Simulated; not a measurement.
The parent structure is ZrO2 (space group Pca2_1, No. 29).

```xyz
12
Lattice="5.2566 0.0000 0.0000 0.0000 5.0501 0.0000 0.0000 0.0000 5.0704" Properties=species:S:1:pos:R:3 pbc="T T T"
Zr     0.1649     1.3495     1.2539
Zr     5.0918     3.7006     3.7891
Zr     2.7932     3.7006     1.2539
Zr     2.4635     1.3495     3.7891
O      1.9302     0.3539     0.5512
O      3.3265     4.6963     3.0864
O      4.5585     4.6963     0.5512
O      0.6981     0.3539     3.0864
O      1.2199     2.7180     5.0704
O      4.0367     2.3321     2.5352
O      3.8483     2.3321     5.0704
O      1.4084     2.7180     2.5352
```

Level of theory: PBEsol, no spin-orbit coupling.

One change was made to it. Results:

The band gap goes from 3.86 eV to zero; the shortest interatomic distance goes up by 0.500 Å (2.035 Å → 2.535 Å).

**Question.** What was done to the base?
A) Zr → Cr
B) O → F
C) O → Cl

**Answer.** C, O → Cl. For comparison, the shortest interatomic distance in the other runs: Zr → Cr gives 1.875 Å; O → F gives 2.215 Å.

Whether these cells are dynamically stable was not tested. As relaxed here, ZrCl2 and ZrF2 are hypothetical phases, not in the database extracts checked. For CrO2 in this form, whether it has been made was not checked. No Hubbard U is applied and CrO2 was run ferromagnetic, so its gap and moments can be off. Spin-polarised in the final run: CrO2; the other runs are not. ZrCl2 (to Pbcn), CrO2 (to Pbcn) and ZrF2 (to Pbcn) changed shape or symmetry markedly on relaxing and may have left the parent's structure type. This is not the structure that ZrO2 has at room temperature and ambient pressure. A zero or small gap of ZrCl2 and ZrF2 can be the functional's error rather than a property of the material.
